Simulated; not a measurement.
Antifluorite K2O, treated with r²SCANh (PAW).

Settings: plane-wave cutoff 520 eV, 8×8×8 k mesh, Fermi–Dirac smearing 0.01 eV, scalar-relativistic PAW data made under PBE.

Cell (measured lattice):

K2O is taken in the cubic space group Fm-3m (No. 225), the anti-fluorite structure, Pearson symbol cF12. Conventional cell: a = b = c = 6.440 Å, α = β = γ = 90.00°. K on 8c is coordinated by 4 O at 2.789 Å (tetrahedral). O on 4a is surrounded by 8 K at 2.789 Å (cubic). (Neighbours: up to the widest gap in distance over summed covalent radii, below 1.35, at either atom; cation-cation and far metal-metal contacts left out.)
(The calculation used a cell of 3 atoms; values per cell refer to that cell.)

Estimate the band gap and smallest direct gap on the k points sampled that the calculation returns.


- band gap = 2.83 eV (on the SCF k mesh) (indirect)
- smallest direct gap on the k points sampled = 3.29 eV

Note: cell and atoms aren't relaxed at this level (pressure -1.3 GPa).
